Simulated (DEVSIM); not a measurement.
System: Mo/ZrO2/n-Ge capacitor, at 400 K.

| layer (left to right) | material | thickness (nm) | Nd (cm⁻³) |
|---|---|---|---|
| 1 | ZrO2 | 2.90 | - |
| 2 | Ge | 610 | 9.6e17 |

Metal gate on the left, work function 4.6 eV. Fixed charge at the semiconductor interface 1.2e10 cm⁻² (in units of +e); no interface traps.

The device is made up for the run: typed textbook-type constants, with dimensions and the other settings drawn at random. Values at 300 K; Nc and Nv go as T^1.5, mobilities as T to minus their exponent, the gap by Varshni's rule with the affinity fixed.

| parameter | ZrO2 | Ge |
|---|---|---|
| gap (eV) | 5.7 | 0.664 |
| affinity (eV) | 2.6 | 4 |
| permittivity | 25 | 16 |
| Nc (cm⁻³) | - | 1.04e19 |
| Nv (cm⁻³) | - | 6e18 |
| Varshni α (eV/K) | - | 0.000477 |
| Varshni β (K) | - | 235 |

DEVSIM, 1D Poisson equation in equilibrium, Boltzmann statistics, complete ionisation; no quantum confinement or tunnelling. Metal contacts follow the ideal Schottky-Mott rule: no Fermi-level pinning, no interface dipoles.

The temperature was swept, all else fixed.

```json
[
 {"temperature (K)": "250", "minimum of the low-frequency capacitance (μF/cm²)": "0.454", "threshold voltage (band bending 2φF) (V)": "-0.12", "flat-band voltage (V)": "0.55"},
 {"temperature (K)": "300", "minimum of the low-frequency capacitance (μF/cm²)": "0.483", "threshold voltage (band bending 2φF) (V)": "-0.08", "flat-band voltage (V)": "0.54"},
 {"temperature (K)": "350", "minimum of the low-frequency capacitance (μF/cm²)": "0.522", "threshold voltage (band bending 2φF) (V)": "-0.04", "flat-band voltage (V)": "0.52"},
 {"temperature (K)": "400", "minimum of the low-frequency capacitance (μF/cm²)": "0.573", "threshold voltage (band bending 2φF) (V)": "0.00", "flat-band voltage (V)": "0.50"},
 {"temperature (K)": "450", "minimum of the low-frequency capacitance (μF/cm²)": "0.643", "threshold voltage (band bending 2φF) (V)": "0.04", "flat-band voltage (V)": "0.48"},
 {"temperature (K)": "500", "minimum of the low-frequency capacitance (μF/cm²)": "0.743", "threshold voltage (band bending 2φF) (V)": "0.08", "flat-band voltage (V)": "0.46"}
]
```

From the first row to the last the minimum of the low-frequency capacitance goes from 0.454 to 0.743. From the first row to the last the threshold voltage (band bending 2φF) goes from -0.12 to 0.08.
